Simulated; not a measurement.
The reference is BeBr2 (space group Ibam, No. 72; a = 5.8731 Å, b = 10.7997 Å, c = 5.5149 Å; made of chains).

Levels (PAW): PBEsol (420 eV, no spin-orbit coupling); PBEsol+SOC (420 eV, noncollinear with spin-orbit coupling).

The geometry is relaxed with PBEsol.

PBEsol smallest direct gap: 5.43 eV
PBEsol width of the top valence band: 0.41 eV
PBEsol band gap: 5.17 eV

Q: How does going to PBEsol+SOC change the smallest direct gap, width of the top valence band and band gap?

A: The smallest direct gap drops by 0.14 eV, from 5.43 eV to 5.29 eV; the width of the top valence band decreases by 0.06 eV to 0.35 eV; the band gap hardly moves (5.17 eV against 5.16 eV).

Single points use the geometry relaxed with PBEsol. Differences between runs with and without spin-orbit coupling are approximate. No phonon test of stability was made. No dispersion term is included in the PBEsol runs.
